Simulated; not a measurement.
## PbO2: pressure series

The reference is PbO$_{2}$ in the rutile structure (space group P4_2/mnm, No. 136).

```yaml
crystal:
  lattice:
    - [4.99825, 0.00000, 0.00000]
    - [0.00000, 4.99825, 0.00000]
    - [0.00000, 0.00000, 3.41151]
  atoms:
    - { symbol: Pb, position: [0.00000, 0.00000, 0.00000] }
    - { symbol: Pb, position: [0.50000, 0.50000, 0.50000] }
    - { symbol: O, position: [0.30761, 0.30761, 0.00000] }
    - { symbol: O, position: [0.69239, 0.69239, 0.00000] }
    - { symbol: O, position: [0.19239, 0.80761, 0.50000] }
    - { symbol: O, position: [0.80761, 0.19239, 0.50000] }
```

Cell and atoms are relaxed at each pressure.

All numbers come from an electronic-structure code, PBEsol, PAW, cutoff 420 eV, scalar-relativistic without spin-orbit coupling.

Notes on the quantities. enthalpy: H = E + PV relative to the base's energy.

```tsv
change	shortest interatomic distance	enthalpy	c/a ratio
base	2.174 Å	–	0.683
pressure −2 GPa	2.188 Å	-0.18 eV/atom	0.678
pressure −1 GPa	2.184 Å	-0.09 eV/atom	0.680
pressure 0.3 GPa	2.172 Å	+0.03 eV/atom	0.683
pressure 0.7 GPa	2.168 Å	+0.06 eV/atom	0.684
pressure 1.5 GPa	2.161 Å	+0.13 eV/atom	0.686
pressure 3 GPa	2.149 Å	+0.26 eV/atom	0.689
pressure 5 GPa	2.135 Å	+0.44 eV/atom	0.692
pressure 7.5 GPa	2.119 Å	+0.65 eV/atom	0.697
pressure 10 GPa	2.104 Å	+0.86 eV/atom	0.701
```

Load acts through the strain it causes; cell and atoms are relaxed under it. Whether these cells are dynamically stable was not tested. Competing high-pressure phases were not computed. All final runs are without spin polarisation.
